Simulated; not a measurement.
Start of a relaxation of MoSe2 (1H monolayer start, 27-atom cell) (held in this type by symmetry, stable or not):

```yaml
crystal:
  lattice:
    - [9.96000, 0.00000, 0.00000]
    - [-4.98000, 8.62561, 0.00000]
    - [0.00000, 0.00000, 20.00000]
  atoms:
    - { symbol: Mo, position: [0.11111, 0.22222, 0.50000] }
    - { symbol: Mo, position: [0.11111, 0.55556, 0.50000] }
    - { symbol: Mo, position: [0.11111, 0.88889, 0.50000] }
    - { symbol: Mo, position: [0.44444, 0.22222, 0.50000] }
    - { symbol: Mo, position: [0.44444, 0.55556, 0.50000] }
    - { symbol: Mo, position: [0.44444, 0.88889, 0.50000] }
    - { symbol: Mo, position: [0.77778, 0.22222, 0.50000] }
    - { symbol: Mo, position: [0.77778, 0.55556, 0.50000] }
    - { symbol: Mo, position: [0.77778, 0.88889, 0.50000] }
    - { symbol: Se, position: [0.22222, 0.11111, 0.57800] }
    - { symbol: Se, position: [0.22222, 0.44444, 0.57800] }
    - { symbol: Se, position: [0.22222, 0.77778, 0.57800] }
    - { symbol: Se, position: [0.55556, 0.11111, 0.57800] }
    - { symbol: Se, position: [0.55556, 0.44444, 0.57800] }
    - { symbol: Se, position: [0.55556, 0.77778, 0.57800] }
    - { symbol: Se, position: [0.88889, 0.11111, 0.57800] }
    - { symbol: Se, position: [0.88889, 0.44444, 0.57800] }
    - { symbol: Se, position: [0.88889, 0.77778, 0.57800] }
    - { symbol: Se, position: [0.22222, 0.11111, 0.42200] }
    - { symbol: Se, position: [0.22222, 0.44444, 0.42200] }
    - { symbol: Se, position: [0.22222, 0.77778, 0.42200] }
    - { symbol: Se, position: [0.55556, 0.11111, 0.42200] }
    - { symbol: Se, position: [0.55556, 0.44444, 0.42200] }
    - { symbol: Se, position: [0.55556, 0.77778, 0.42200] }
    - { symbol: Se, position: [0.88889, 0.11111, 0.42200] }
    - { symbol: Se, position: [0.88889, 0.44444, 0.42200] }
    - { symbol: Se, position: [0.88889, 0.77778, 0.42200] }
```

The numbers are results of PBE (plane waves to 420 eV, PAW), not measurements. No spin–orbit coupling; the runs are not spin-polarised. Its k-point mesh 3×3×1, Fermi–Dirac width 0.01 eV.

Held fixed: cell quantities c, alpha, beta; free forces relaxed under 0.03 eV/Å.

What does it relax into, and how much energy is released?

The energy falls by 1.888 eV, and the end has space group P-6m2, which the start had and the run cannot lower.

```yaml
crystal:
  lattice:
    - [9.95965, 0.00000, 0.00000]
    - [-4.97983, 8.62531, 0.00000]
    - [0.00000, 0.00000, 20.00000]
  atoms:
    - { symbol: Mo, position: [0.11111, 0.22222, 0.50000] }
    - { symbol: Mo, position: [0.11111, 0.55556, 0.50000] }
    - { symbol: Mo, position: [0.11111, 0.88889, 0.50000] }
    - { symbol: Mo, position: [0.44444, 0.22222, 0.50000] }
    - { symbol: Mo, position: [0.44444, 0.55556, 0.50000] }
    - { symbol: Mo, position: [0.44444, 0.88889, 0.50000] }
    - { symbol: Mo, position: [0.77778, 0.22222, 0.50000] }
    - { symbol: Mo, position: [0.77778, 0.55556, 0.50000] }
    - { symbol: Mo, position: [0.77778, 0.88889, 0.50000] }
    - { symbol: Se, position: [0.22222, 0.11111, 0.58344] }
    - { symbol: Se, position: [0.22222, 0.44444, 0.58344] }
    - { symbol: Se, position: [0.22222, 0.77778, 0.58344] }
    - { symbol: Se, position: [0.55556, 0.11111, 0.58344] }
    - { symbol: Se, position: [0.55556, 0.44444, 0.58344] }
    - { symbol: Se, position: [0.55556, 0.77778, 0.58344] }
    - { symbol: Se, position: [0.88889, 0.11111, 0.58344] }
    - { symbol: Se, position: [0.88889, 0.44444, 0.58344] }
    - { symbol: Se, position: [0.88889, 0.77778, 0.58344] }
    - { symbol: Se, position: [0.22222, 0.11111, 0.41656] }
    - { symbol: Se, position: [0.22222, 0.44444, 0.41656] }
    - { symbol: Se, position: [0.22222, 0.77778, 0.41656] }
    - { symbol: Se, position: [0.55556, 0.11111, 0.41656] }
    - { symbol: Se, position: [0.55556, 0.44444, 0.41656] }
    - { symbol: Se, position: [0.55556, 0.77778, 0.41656] }
    - { symbol: Se, position: [0.88889, 0.11111, 0.41656] }
    - { symbol: Se, position: [0.88889, 0.44444, 0.41656] }
    - { symbol: Se, position: [0.88889, 0.77778, 0.41656] }
```
